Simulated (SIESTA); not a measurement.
**A self-consistent single point of KCl (Fm-3m, 2 atoms in the cell) with SIESTA**

Level of theory: GGA PBEsol, numerical atomic orbitals DZP, PseudoDojo PBEsol standard norm-conserving potentials (rewritten from UPF to PSML) run with SIESTA.

This input was run:

```
# files in the folder: K.psml Cl.psml (PseudoDojo PBEsol standard)
SystemName  KCl
SystemLabel kcl

NumberOfAtoms                2
NumberOfSpecies              2
%block ChemicalSpeciesLabel
  1 19 K
  2 17 Cl
%endblock ChemicalSpeciesLabel
LatticeConstant              4.443275 Ang
%block LatticeVectors
     0.000000000    0.707106807    0.707106807
     0.707106807    0.000000000    0.707106807
     0.707106807    0.707106807    0.000000000
%endblock LatticeVectors
AtomicCoordinatesFormat      Ang
%block AtomicCoordinatesAndAtomicSpecies
     0.000000000    0.000000000    0.000000000  1
     3.141870000    3.141870000    3.141870000  2
%endblock AtomicCoordinatesAndAtomicSpecies

XC.functional                GGA
XC.authors                   PBEsol
PAO.BasisSize                DZP
PAO.EnergyShift              0.005 Ry
MeshCutoff                   350 Ry
%block kgrid.MonkhorstPack
    5   0   0  0.0
    0   5   0  0.0
    0   0   5  0.0
%endblock kgrid.MonkhorstPack
OccupationFunction           FD
ElectronicTemperature        10.0 meV

MaxSCFIterations             150
SCF.Mixer.Method             Pulay
SCF.Mixer.Weight             0.1
SCF.Mixer.History            6
SCF.DM.Tolerance             1.0E-04
Diag.ParallelOverK           true
WriteForces                  true
```

Output (repeated stretches shortened):

```
reinit: Reading from file input.fdf

reinit: System Name: KCl
reinit: System Label: kcl

coor:   Atomic-coordinates input format  =     Cartesian coordinates
coor:                                          (in Angstroms)

siesta: Atomic coordinates (Bohr) and species
siesta:      0.00000   0.00000   0.00000  1        1
siesta:      5.93727   5.93727   5.93727  2        2

siesta: System type = bulk

initatomlists: Number of atoms, orbitals, and projectors:      2    22    36

siesta: ******************** Simulation parameters ****************************
redata: Spin configuration                          = none
redata: Time-Reversal Symmetry                      = T
redata: Number of Atomic Species                    =        2
redata: Mesh Cutoff                                 =   350.0000 Ry
redata: Net charge of the system                    =     0.0000 |e|
redata: Min. number of SCF Iter                     =        0
redata: Max. number of SCF Iter                     =      150
redata: SCF convergence failure will abort job
redata: SCF mix quantity                            = Hamiltonian
redata: Mix DM or H after convergence               =   F
redata: Recompute H after scf cycle                 =   F
redata: Mix DM in first SCF step                    =   T
redata: No kicks to SCF
redata: DM Mixing Weight for Kicks                  =     0.5000
redata: Require Harris convergence for SCF          =   F
redata: Harris energy tolerance for SCF             =     0.000100 eV
redata: Require DM convergence for SCF              =   T
redata: DM tolerance for SCF                        =     0.000100
redata: Require EDM convergence for SCF             =   F
redata: EDM tolerance for SCF                       =     0.001000 eV
redata: Require H convergence for SCF               =   T
redata: Hamiltonian tolerance for SCF               =     0.001000 eV
redata: Require (free) Energy convergence for SCF   =   F
redata: (free) Energy tolerance for SCF             =     0.000100 eV
redata: Using DFT-D3 dispersion                     =   F
redata: Using Saved Data (generic)                  =   F
redata: Method of Calculation                       = Diagonalization
redata: Electronic Temperature                      =   116.0452 K
redata: Number of TDED substeps                     =        3
redata: Dynamics option                             = Single-point calculation
redata: Save all siesta data in one NC              =   F
redata: ***********************************************************************

%block SCF.Mixers
  Pulay
%endblock SCF.Mixers

%block SCF.Mixer.Pulay
  # Mixing method
  method pulay
  variant stable

  # Mixing options
  weight 0.1000
  weight.linear 0.1000
  history 6
%endblock SCF.Mixer.Pulay

DM_history_depth set to one: no extrapolation allowed by default for geometry relaxation
Size of DM history Fstack: 1
Total number of electrons:    16.000000
Total ionic charge:    16.000000

* ProcessorY, Blocksize:    1  23

* Orbital distribution balance (max,min):    22    22

 Kpoints in:           75 . Kpoints trimmed:           63

siesta: k-grid: Number of k-points = 63
siesta: k-points from Monkhorst-Pack grid
siesta: k-cutoff (effective) =    11.108 Ang
siesta: k-point supercell and displacements
siesta: k-grid:     5     0     0      0.000
siesta: k-grid:     0     5     0      0.000
siesta: k-grid:     0     0     5      0.000

diag: Algorithm                                     = D&C
diag: Parallel over k                               =   F
diag: Use parallel 2D distribution                  =   F
diag: Parallel block-size                           = 23
diag: Parallel distribution                         =     1 x     1
diag: Used triangular part                          = Lower
diag: Absolute tolerance                            =  0.100E-15
diag: Orthogonalization factor                      =  0.100E-05
diag: Memory factor                                 =  1.0000

superc: Internal auxiliary supercell:     7 x     7 x     7  =     343
superc: Number of atoms, orbitals, and projectors:    686   7546  12348

                        Single-point calculation

superc: Internal auxiliary supercell:     7 x     7 x     7  =     343
superc: Number of atoms, orbitals, and projectors:    686   7546  12348

outcell: Unit cell vectors (Ang):
        0.000000    3.141870    3.141870
        3.141870    0.000000    3.141870
        3.141870    3.141870    0.000000

outcell: Cell vector modules (Ang)   :    4.443275    4.443275    4.443275
outcell: Cell angles (23,13,12) (deg):     60.0000     60.0000     60.0000
outcell: Cell volume (Ang**3)        :     62.0290
new_DM -- step:     1
Initializing Density Matrix...

Attempting to read DM from file... Failed...
DM filled with atomic data:

InitMesh: MESH = 48 x 48 x 48 = 110592
InitMesh: Mesh cutoff (required, used) =   350.000   483.804 Ry

stepf: Fermi-Dirac step function

        iscf     Eharris(eV)        E_KS(eV)     FreeEng(eV)     dDmax    Ef(eV) dHmax(eV)
   scf:    1    -1264.966952    -1264.377335    -1264.377335  0.502602 -3.915225  2.307170
   scf:    2    -1264.508629    -1264.444749    -1264.444749  0.030041 -4.113078  1.837740
   scf:    3    -1264.628751    -1264.568796    -1264.568796  0.125762 -4.982686  0.352201
   scf:    4    -1264.559385    -1264.566913    -1264.566913  0.055441 -5.357518  0.405892
   scf:    5    -1264.573319    -1264.570341    -1264.570341  0.009291 -5.321837  0.237854
   scf:    6    -1264.572941    -1264.572072    -1264.572072  0.018193 -5.251571  0.013732
   scf:    7    -1264.572077    -1264.572074    -1264.572074  0.000891 -5.243727  0.003622
   scf:    8    -1264.572075    -1264.572075    -1264.572075  0.000372 -5.240320  0.001476
   scf:    9    -1264.572075    -1264.572075    -1264.572075  0.000116 -5.241127  0.000014
   scf:   10    -1264.572075    -1264.572075    -1264.572075  0.000001 -5.241131  0.000021

SCF Convergence by DM+H criterion
max |DM_out - DM_in|         :     0.0000005586
max |H_out - H_in|      (eV) :     0.0000213610
SCF cycle converged after 10 iterations

Using DM_out to compute the final energy and forces

siesta: E_KS(eV) =            -1264.5721

siesta: E_KS - E_eggbox =     -1264.5721

siesta: Atomic forces (eV/Ang):
     1    0.000000    0.000000    0.000000
     2    0.000000    0.000000    0.000000
   Tot    0.000000    0.000000    0.000000
   Max    0.000000
   Res    0.000000    sqrt( Sum f_i^2 / 3N )
   Max    0.000000    constrained

Stress tensor Voigt[x,y,z,yz,xz,xy] (kbar):       -5.34       -5.34       -5.34       -0.01       -0.01       -0.01
(Free)E + p*V (eV/cell)    -1264.3653
Target enthalpy (eV/cell)    -1264.5721

siesta: Program's energy decomposition (eV):
siesta: Ebs     =      -275.909928
siesta: Eions   =      2355.403969
siesta: Ena     =       768.522970
siesta: Ekin    =       431.263751
siesta: Enl     =       176.870134
siesta: Eso     =         0.000000
siesta: Edftu   =         0.000000
siesta: DEna    =         8.004161
siesta: DUscf   =         0.251466
siesta: DUext   =         0.000000
siesta: Ex      =      -270.590142
siesta: Ec      =       -23.490447
siesta: Exc     =      -294.080588
siesta: Eharris =     -1264.572075
siesta: Etot    =     -1264.572075
siesta: FreeEng =     -1264.572075

siesta: Stress tensor (static) (eV/Ang**3):
siesta:    -0.003333   -0.000003   -0.000003
siesta:    -0.000003   -0.003333   -0.000003
siesta:    -0.000003   -0.000003   -0.003333

siesta: Cell volume =         62.028978 Ang**3

siesta: Pressure (static):
siesta:                Solid            Molecule  Units
siesta:           0.00003630          0.00003630  Ry/Bohr**3
siesta:           0.00333314          0.00333314  eV/Ang**3
siesta:           5.34028093          5.34028015  kBar
```

The run converged in 10 iterations.

The starting cell comes from a database of computed structures (which also holds hypothetical and non-ambient phases and stackings), without a prior relaxation at this level. Values carry the incompleteness of an atom-centred basis.
